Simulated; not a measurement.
## Rh: response to strain

Take Rh in the fcc (Cu type) structure (space group Fm-3m, No. 225; relaxed with 0.1 eV smearing) as the base.

```yaml
crystal:
  lattice:
    - [0.00000, 1.91600, 1.91600]
    - [1.91600, 0.00000, 1.91600]
    - [1.91600, 1.91600, 0.00000]
  atoms:
    - { symbol: Rh, position: [0.00000, 0.00000, 0.00000] }
```

Cartesian axes are those of the cell as printed.

Strains are applied to the cell and any free atomic positions relax.

Level of theory: PBE, no SOC.

Notes on the quantities. pressure: mean of the normal stresses, compression positive; energy relative to the base: free energy F.

```
case                            pressure  energy relative to the base  shortest interatomic distance
------------------------------  --------  ---------------------------  -----------------------------
base                             0.0 GPa                   0 meV/atom                        2.710 Å
uniaxial strain ε_zz = −3.00 %   8.5 GPa                 +17 meV/atom                        2.669 Å
uniaxial strain ε_zz = −2.50 %   7.0 GPa                            ?                        2.676 Å
uniaxial strain ε_zz = −2.00 %   5.5 GPa                +7.4 meV/atom                        2.683 Å
uniaxial strain ε_zz = −1.50 %   4.0 GPa                +4.1 meV/atom                        2.689 Å
uniaxial strain ε_zz = −1.00 %         ?                +1.8 meV/atom                              ?
uniaxial strain ε_zz = −0.50 %   1.3 GPa                +0.5 meV/atom                        2.703 Å
uniaxial strain ε_zz = +0.50 %  -1.3 GPa                +0.4 meV/atom                        2.710 Å
uniaxial strain ε_zz = +1.00 %  -2.5 GPa                +1.7 meV/atom                        2.710 Å
uniaxial strain ε_zz = +1.50 %  -3.6 GPa                +3.9 meV/atom                        2.710 Å
```

Some entries are withheld; estimate them.


- uniaxial strain ε_zz = −2.50 %, energy relative to the base: +12 meV/atom
- uniaxial strain ε_zz = −1.00 %, pressure: 2.6 GPa
- uniaxial strain ε_zz = −1.00 %, shortest interatomic distance: 2.696 Å

Whether these cells are dynamically stable was not tested. All final runs are without spin polarisation.
